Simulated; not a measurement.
Consider PbTe in the rock salt structure (space group Fm-3m, No. 225).

```cif
data_Pb4Te4
_chemical_formula_sum 'Te4 Pb4'
_space_group_name_H-M_alt 'Fm-3m'
_space_group_IT_number 225
_space_group_name_Hall '-F 4 2 3'
_cell_length_a 6.44238
_cell_length_b 6.44238
_cell_length_c 6.44238
_cell_angle_alpha 90.000
_cell_angle_beta 90.000
_cell_angle_gamma 90.000
loop_
_atom_site_label
_atom_site_type_symbol
_atom_site_symmetry_multiplicity
_atom_site_Wyckoff_symbol
_atom_site_fract_x
_atom_site_fract_y
_atom_site_fract_z
_atom_site_occupancy
Te1 Te 4 a 0.00000 0.00000 0.00000 1
Pb1 Pb 4 b 0.50000 0.50000 0.50000 1
```
(The calculation used a cell of 2 atoms; values per cell refer to that cell.)

The other end (x = 1) is SnTe in the rock salt structure (space group Fm-3m, No. 225): 31.09 Å³/atom, gap 0.16 eV.

Level of theory: DFT with PBEsol, PAW potentials and a 420 eV plane-wave cutoff, no SOC, earlier PAW set.

Base values:

```
Property    Value
--------  -------
Band gap  0.65 eV
```

Now apply this change: Sn replaces 25.0 % of the Pb, ordered in a cell of 8 atoms (starting symmetry Cmmm) and fully relaxed.

Tabulated Pauling electronegativity and covalent radius: Pb 2.33, 1.46 Å; Sn 1.96, 1.39 Å.

Starting cell:

```
SnPb3Te4
1.0
    0.00000    -3.20235    -3.20235
   -6.40470     3.20235    -3.20235
    6.40470     3.20235    -3.20235
Te Sn Pb
4 1 3
Cartesian
  0.00000   0.00000   0.00000
  3.20235   0.00000  -3.20235
  3.20235   3.20235  -6.40470
  0.00000   3.20235  -3.20235
 -3.20235   3.20235  -3.20235
  0.00000   3.20235  -6.40470
  0.00000   0.00000  -3.20235
  3.20235   0.00000  -6.40470
```

### Question
Estimate the effect on the gap character and band gap.

### Answer
The gap character (in this cell's own zone, which can be folded) comes out as direct at T; the band gap shrinks by 0.39 eV, from 0.65 eV to 0.26 eV.

Each cell is one ordered arrangement of few atoms, which overstates ordering effects compared with a random alloy. With Pb and Te present, leaving out spin-orbit coupling can change the band edges. Stability against distortions was not tested. The zero or small gap of SnPb3Te4 and SnTe can change with the level of theory. k-point labels follow each cell's own Brillouin zone.
